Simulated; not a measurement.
Take IrO$_{2}$ in the rutile structure (space group P4_2/mnm, No. 136; a = 4.4718 Å, c = 3.1536 Å) as the base.

It is then changed as follows: every O is replaced by F; the structure is relaxed again.

Levels (PAW): PBEsol (420 eV, scalar-relativistic without spin-orbit coupling); PBEsol+SOC (420 eV, spin-orbit coupling included).

The geometry is relaxed with PBEsol.

- PBEsol pressure: 0.0 GPa

Question: How does going to PBEsol+SOC change the pressure?

Answer: The pressure goes from zero to 2.3 GPa.

Single points use the geometry relaxed with PBEsol. The spin-orbit shifts are approximate. No phonon test of stability was made. As relaxed here, IrF2 is a hypothetical phase, not in the database extracts checked. No Hubbard U is applied, and correlation can decide whether such a compound is a metal. All runs, with and without spin-orbit coupling, are non-magnetic, so a magnetic state of IrF2 is not ruled out.
